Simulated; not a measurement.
Starting geometry of a relaxation of a model of amorphous Al₂₈O₄₄Ti, as a machine-learned potential (CHGNet) left it. It is a model cell: composition and starting density were chosen by hand, and all elements were melted together.

```yaml
crystal:
  lattice:
    - [9.29475, 0.00000, 0.00000]
    - [0.00000, 9.29475, 0.00000]
    - [0.00000, 0.00000, 9.29475]
  atoms:
    - { symbol: Al, position: [0.64007, 0.14025, 0.71180] }
    - { symbol: Al, position: [0.77809, 0.70508, 0.41340] }
    - { symbol: Al, position: [0.76998, 0.73011, 0.98083] }
    - { symbol: Al, position: [0.27903, 0.95361, 0.21694] }
    - { symbol: Al, position: [0.54751, 0.48004, 0.07124] }
    - { symbol: Al, position: [0.21858, 0.61908, 0.21098] }
    - { symbol: Al, position: [0.38494, 0.32256, 0.77484] }
    - { symbol: Al, position: [0.97973, 0.22420, 0.81592] }
    - { symbol: Al, position: [0.15447, 0.46013, 0.94356] }
    - { symbol: Al, position: [0.60999, 0.55775, 0.76238] }
    - { symbol: Al, position: [0.71200, 0.24185, 0.29615] }
    - { symbol: Al, position: [0.89668, 0.50342, 0.17306] }
    - { symbol: Al, position: [0.58387, 0.00235, 0.04946] }
    - { symbol: Al, position: [0.05359, 0.21970, 0.21137] }
    - { symbol: Al, position: [0.94979, 0.57563, 0.70887] }
    - { symbol: Al, position: [0.57622, 0.97290, 0.41969] }
    - { symbol: Al, position: [0.02178, 0.10434, 0.47711] }
    - { symbol: Al, position: [0.40618, 0.25644, 0.28561] }
    - { symbol: Al, position: [0.06799, 0.74114, 0.49323] }
    - { symbol: Al, position: [0.52076, 0.73656, 0.23796] }
    - { symbol: Al, position: [0.29440, 0.63909, 0.72366] }
    - { symbol: Al, position: [0.85088, 0.95831, 0.21064] }
    - { symbol: Al, position: [0.52629, 0.47920, 0.48193] }
    - { symbol: Al, position: [0.20340, 0.97303, 0.69558] }
    - { symbol: Al, position: [0.53468, 0.87582, 0.75451] }
    - { symbol: Al, position: [0.81975, 0.34342, 0.56932] }
    - { symbol: Al, position: [0.07513, 0.78437, 0.96889] }
    - { symbol: Al, position: [0.17463, 0.42280, 0.49581] }
    - { symbol: O, position: [0.41164, 0.59835, 0.16119] }
    - { symbol: O, position: [0.39157, 0.99477, 0.05612] }
    - { symbol: O, position: [0.05086, 0.17831, 0.00235] }
    - { symbol: O, position: [0.14406, 0.94076, 0.88132] }
    - { symbol: O, position: [0.53756, 0.14431, 0.36436] }
    - { symbol: O, position: [0.00801, 0.41140, 0.83832] }
    - { symbol: O, position: [0.64202, 0.73544, 0.82781] }
    - { symbol: O, position: [0.80660, 0.21982, 0.74039] }
    - { symbol: O, position: [0.83465, 0.17008, 0.46060] }
    - { symbol: O, position: [0.09459, 0.49000, 0.12821] }
    - { symbol: O, position: [0.53406, 0.28788, 0.66279] }
    - { symbol: O, position: [0.71907, 0.08865, 0.15398] }
    - { symbol: O, position: [0.90741, 0.64571, 0.29278] }
    - { symbol: O, position: [0.68767, 0.38959, 0.43031] }
    - { symbol: O, position: [0.32292, 0.12246, 0.77481] }
    - { symbol: O, position: [0.51129, 0.45790, 0.88871] }
    - { symbol: O, position: [0.11806, 0.26066, 0.39819] }
    - { symbol: O, position: [0.25851, 0.15299, 0.20197] }
    - { symbol: O, position: [0.06429, 0.12410, 0.67317] }
    - { symbol: O, position: [0.18213, 0.60951, 0.39828] }
    - { symbol: O, position: [0.12089, 0.67819, 0.66381] }
    - { symbol: O, position: [0.42496, 0.88061, 0.32689] }
    - { symbol: O, position: [0.22523, 0.63557, 0.91381] }
    - { symbol: O, position: [0.73222, 0.55317, 0.07062] }
    - { symbol: O, position: [0.36682, 0.39753, 0.40715] }
    - { symbol: O, position: [0.88004, 0.31890, 0.21044] }
    - { symbol: O, position: [0.60175, 0.02573, 0.86396] }
    - { symbol: O, position: [0.60023, 0.97800, 0.60534] }
    - { symbol: O, position: [0.73509, 0.88595, 0.35242] }
    - { symbol: O, position: [0.26091, 0.43428, 0.67836] }
    - { symbol: O, position: [0.18031, 0.80018, 0.15198] }
    - { symbol: O, position: [0.13205, 0.92747, 0.51006] }
    - { symbol: O, position: [0.89917, 0.85606, 0.05964] }
    - { symbol: O, position: [0.35409, 0.83444, 0.71416] }
    - { symbol: O, position: [0.47490, 0.59199, 0.63298] }
    - { symbol: O, position: [0.00989, 0.03962, 0.27642] }
    - { symbol: O, position: [0.61854, 0.81680, 0.09442] }
    - { symbol: O, position: [0.28680, 0.31923, 0.94854] }
    - { symbol: O, position: [0.98881, 0.44005, 0.55946] }
    - { symbol: O, position: [0.59888, 0.64311, 0.38339] }
    - { symbol: O, position: [0.88614, 0.72729, 0.56277] }
    - { symbol: O, position: [0.54923, 0.32465, 0.17402] }
    - { symbol: O, position: [0.93200, 0.67827, 0.88081] }
    - { symbol: O, position: [0.76635, 0.49756, 0.68854] }
    - { symbol: Ti, position: [0.24535, 0.11266, 0.96043] }
```

Level of theory: PBE, scalar-relativistic without spin-orbit coupling (plane waves to 420 eV, PAW). Sampling: the zone centre alone; Fermi-Dirac width 0.02 eV; no spin polarisation. The cell may change its volume and shape.

Bonds are counted up to Al-Al 2.66 Å, Al-O 2.22 Å, Al-Ti 2.89 Å, O-O 1.58 Å, O-Ti 2.49 Å, Ti-Ti 3.12 Å. Two cations that share two anions don't count as bonded, nor two that share one unless they lie closer than Al-Al 2.59 Å, Al-Ti 2.81 Å, Ti-Ti 3.04 Å.

Task: What does the relaxation do?

Result: The energy falls by 7 meV/atom in 11 steps, and the largest force component goes from 0.37 to 0.007 eV/Å. Self-consistency was reached. The volume changes by +1.0 %, to 811.0 Å³ (the energy change holds a step of up to some meV/atom where a fresh plane-wave basis is taken at the new cell). Stress components of up to 0.0 GPa stay. Mean coordination at one set of cut-offs (metal atoms count anions alone where O, N, F or Cl are present): Al 4.46 to 4.46, O 2.98 to 2.98, Ti 6.00 to 6.00.

Task: How do the atoms move (Å, apart from the cell's own change and a common shift)?

Result: 
```
atom     dx     dy     dz
----  -----  -----  -----
Al23  -0.03   0.13  -0.11
Al4    0.12   0.01  -0.08
O39   -0.06  -0.10   0.06
O38    0.00   0.11  -0.03
Al14  -0.04  -0.08   0.05
Al20   0.08   0.03  -0.06
O53   -0.03   0.05  -0.08
O64   -0.07  -0.02   0.06
Al25   0.05  -0.07  -0.05
Al6    0.04   0.05   0.06
Al22  -0.04  -0.07  -0.02
O43   -0.03   0.00   0.08
O50    0.06   0.00  -0.06
O45    0.01  -0.06   0.06
O55    0.05  -0.05  -0.01
O41   -0.02   0.07  -0.03
Al16   0.05   0.05   0.00
O44   -0.05   0.03  -0.04
O54    0.02   0.04   0.05
Al19   0.02  -0.01   0.06
Al24  -0.03  -0.01   0.06
Al1   -0.03  -0.05   0.03
O30    0.04   0.05  -0.01
O42   -0.06   0.02   0.01
Al7   -0.05  -0.04   0.01
Al10  -0.01  -0.06  -0.01
O62   -0.01  -0.01   0.06
Al13   0.04  -0.01  -0.04
O60   -0.03  -0.01   0.05
O63    0.02   0.03  -0.04
O61    0.05  -0.03   0.00
Al5   -0.03  -0.03  -0.03
O65    0.05   0.01  -0.03
Ti73  -0.02   0.03   0.04
O56   -0.03  -0.05  -0.01
Al9    0.01   0.04   0.03
Al26  -0.05  -0.01   0.00
Al21   0.03  -0.02   0.04
O46   -0.05  -0.01  -0.02
O59    0.05   0.01   0.00
O68    0.00   0.04  -0.03
Al17  -0.03  -0.01   0.04
O47   -0.03  -0.02   0.03
O37   -0.04   0.02  -0.01
O35    0.01  -0.05   0.00
Al3    0.03  -0.02  -0.03
O36   -0.02   0.00  -0.04
O70   -0.02  -0.01  -0.04
O31   -0.04   0.01   0.02
Al27   0.04   0.00   0.00
O66   -0.01   0.03   0.03
O49    0.01  -0.03   0.01
O71    0.02  -0.01  -0.03
O51    0.03   0.01  -0.01
O40    0.01  -0.01   0.03
Al2    0.02   0.02  -0.01
O67   -0.03   0.00  -0.01
Al28  -0.03  -0.01   0.02
Al18   0.01   0.02  -0.02
O33   -0.01   0.02  -0.02
O48    0.00   0.02   0.02
O58    0.02   0.00  -0.02
O52    0.00   0.00  -0.03
O32    0.00   0.01   0.03
Al11   0.01   0.02   0.01
O72   -0.01  -0.02   0.00
Al8   -0.02   0.01   0.01
Al12   0.01   0.02   0.00
O29    0.02   0.00  -0.01
Al15   0.00  -0.01  -0.01
O69    0.00  -0.01   0.01
O34    0.01   0.00  -0.01
O57    0.01   0.00   0.00
```
